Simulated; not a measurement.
By hand: formation energy of the neutral V_B in BN (wurtzite, P6₃mc)

This concerns the formation energy of the neutral V_B in BN (wurtzite, P6₃mc). Reaction: 64 BN (wurtzite) → cell A + B (R-3m).

A: a supercell of 128 sites of BN (wurtzite, P6₃mc) with one empty B site amid 4 N; an odd number of electrons; spin state with PBE: parallel moments, net moment 3.0 μB a cell.

Setting: static, neutral cells (PAW) whose structures rest at the PBE level. The program runs with its default PAW set. Larger cells are relaxed from a start prepared with the learned potential CHGNet, on a coarser mesh till forces fall under 0.03 eV/Å, which some starts already meet. A dispersion term (D3(BJ), or D4 for r2SCAN) was computed beside these levels and is taken off wherever the name lacks it. Space groups of crystals are read within 0.01 Å. Spin states are those reached from the starting moments, not proven ground states. Mesh and cell size may move defect energies by 0.1 eV or more. The value holds for the reservoirs listed; other chemical potentials shift it. Cell A has symmetry P3m1 within 0.02 Å and got no random move, so less symmetric positions, which may lie lower, weren't tried.

Total energies of the cells in eV, at zero smearing width. They compare only within one column; the weights balance every element.

```
cell           atoms  weight           PBE
-------------  -----  ------  ------------
A: BN:V_B        127      +1  -34539.78117
B (R-3m)          12   +1/12   -1870.97243
BN (wurtzite)    128      −1  -34703.45296
```

PBE: (-34539.78117) + 1/12 × (-1870.97243) − (-34703.45296) = 7.757 eV.

What follows from the PBE value: The value above is the B-rich limit, with B (R-3m) as reservoir. The host forms with -1.16 eV/atom at this level, so before it gives way to its other element Δμ(B) can go down to -1.16 × 2 = -2.32 eV (other compounds may narrow the range). The defect releases 1 B, so the B-poor limit is 7.76 + 1 × (-2.32) = 5.44 eV.
